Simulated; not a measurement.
Where the default PAW files enter, the runs use the earlier of the program's two default sets.

Given:

```
AsB
1.0
    3.40772     0.00000     0.00000
   -1.70386     2.95118     0.00000
    1.70386    -0.98373     2.78240
B As
1 1
Direct
  0.25000   0.75000   0.25000
  0.00000   0.00000   0.00000
```

Space group of this cell: F-43m, zinc blende. The cell is taken as given; by r2SCAN its mean pressure is -3.1 GPa.

The current runs along the normal of the first two printed vectors, the (111) plane. All runs by the program, plane waves and PAW, without spin-orbit coupling; the base is r2SCAN.

```json
[
 {"run": "base", "mean pressure (GPa)": "-3.1", "gap (eV)": "1.41", "mid-gap κ (1/Å)": "0.122"},
 {"run": "all lengths scaled by 0.98", "mean pressure (GPa)": "5.7", "gap (eV)": "…", "mid-gap κ (1/Å)": "0.122"},
 {"run": "all lengths scaled by 1.02", "mean pressure (GPa)": "-9.8", "gap (eV)": "1.45", "mid-gap κ (1/Å)": "0.121"},
 {"run": "lda in place of r2scan", "mean pressure (GPa)": "-7.2", "gap (eV)": "1.16", "mid-gap κ (1/Å)": "0.116"},
 {"run": "lengths across the current scaled by 0.98, ions clamped", "mean pressure (GPa)": "2.6", "gap (eV)": "…", "mid-gap κ (1/Å)": "0.114"},
 {"run": "lengths across the current scaled by 1.02, ions clamped", "mean pressure (GPa)": "-7.7", "gap (eV)": "1.42", "mid-gap κ (1/Å)": "0.132"},
 {"run": "lengths along the current scaled by 0.97, ions clamped", "mean pressure (GPa)": "1.3", "gap (eV)": "1.32", "mid-gap κ (1/Å)": "0.137"},
 {"run": "lengths along the current scaled by 1.03, ions clamped", "mean pressure (GPa)": "-6.5", "gap (eV)": "…", "mid-gap κ (1/Å)": "…"},
 {"run": "pbesol in place of r2scan", "mean pressure (GPa)": "-4.2", "gap (eV)": "1.12", "mid-gap κ (1/Å)": "0.114"}
]
```

Problem. Some entries are withheld; supply them.

Solution. 
- all lengths scaled by 0.98, gap (eV): 1.34
- lengths across the current scaled by 0.98, ions clamped, gap (eV): 1.33
- lengths along the current scaled by 1.03, ions clamped, gap (eV): 1.39
- lengths along the current scaled by 1.03, ions clamped, mid-gap κ (1/Å): 0.108
